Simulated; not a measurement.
**AlN, response to strain**

The parent structure is AlN in the wurtzite structure (space group P6_3mc, No. 186; a = 3.130 Å, c = 5.018 Å). Axes: x lies along a and z along c of the hexagonal cell.

Strains are applied to the cell and any free atomic positions relax.

Calculations: DFT with PBE, PAW potentials and a 420 eV plane-wave cutoff, no spin-orbit coupling.

Candidates:
(a) uniaxial strain ε_zz = −1.80 %
(b) uniaxial strain ε_zz = −2.40 %
(c) uniaxial strain ε_zz = −3.00 %
(d) uniaxial strain ε_zz = −0.60 %

Notes on the quantities. energy relative to the base: free energy F.

Question: Order them by energy relative to the base, highest first.

Answer: (c) uniaxial strain ε_zz = −3.00 % (+10 meV/atom), (b) uniaxial strain ε_zz = −2.40 % (+6.7 meV/atom), (a) uniaxial strain ε_zz = −1.80 % (+3.8 meV/atom), (d) uniaxial strain ε_zz = −0.60 % (+0.4 meV/atom)

No phonon test of stability was made.
